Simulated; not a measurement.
The starting structures come from a database of crystals and need not be the phases stable at ambient conditions.

Crystal: BaSe (Fm-3m, rock salt, not sure to be the ambient phase, 2 atoms a cell, 37.0 Å³ an atom); planes in its conventional cell.

Computed with r2SCAN (plane waves, PAW).

The gap is the functional's own. No spin-orbit coupling. Mid-gap values are interpolated on the energy grid.

| plane | area of the cell (Å²) | mid-gap κ (1/Å) | largest κ in the gap (1/Å) |
|---|---|---|---|
| (110) | 31.4 | 0.22 | 0.23 |
| (111) | 19.2 | ? | ? |
| (001) | 22.2 | ? | ? |

**Question.** The slowest decay depends on the direction. Supply the withheld values.

**Answer.** 
- (111), mid-gap κ (1/Å): 0.24
- (111), largest κ in the gap (1/Å): 0.25
- (001), mid-gap κ (1/Å): 0.19
- (001), largest κ in the gap (1/Å): 0.20
